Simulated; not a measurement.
The reference is BN in the wurtzite structure (space group P6_3mc, No. 186; a = 2.5545 Å, c = 4.2246 Å).

Perturbation: a negative pressure, −1 GPa.

Method: DFT with PBE, PAW potentials and a 420 eV plane-wave cutoff, no spin-orbit coupling.

Base, band edges from the VBM (valence, conduction): K -5.37, 5.23; H -3.00, 9.26; M -2.09, 6.69; L -3.53, 6.57; A -1.16, 9.40; Γ 0.00, 8.35 eV.

**Question.** Give the band edges at the high-symmetry points of the new zone, measured from its valence-band maximum.

**Answer.** 
```json
[
 {"point": "Γ", "valence edge (eV)": "0.00", "conduction edge (eV)": "8.33"},
 {"point": "M", "valence edge (eV)": "-2.09", "conduction edge (eV)": "6.68"},
 {"point": "K", "valence edge (eV)": "-5.35", "conduction edge (eV)": "5.23"},
 {"point": "A", "valence edge (eV)": "-1.16", "conduction edge (eV)": "9.38"},
 {"point": "L", "valence edge (eV)": "-3.52", "conduction edge (eV)": "6.56"},
 {"point": "H", "valence edge (eV)": "-2.99", "conduction edge (eV)": "9.24"}
]
```

The gap is 5.23 eV, indirect, Γ → K.

Load acts through the strain it causes; cell and atoms are relaxed under it. Stability against distortions was not tested.
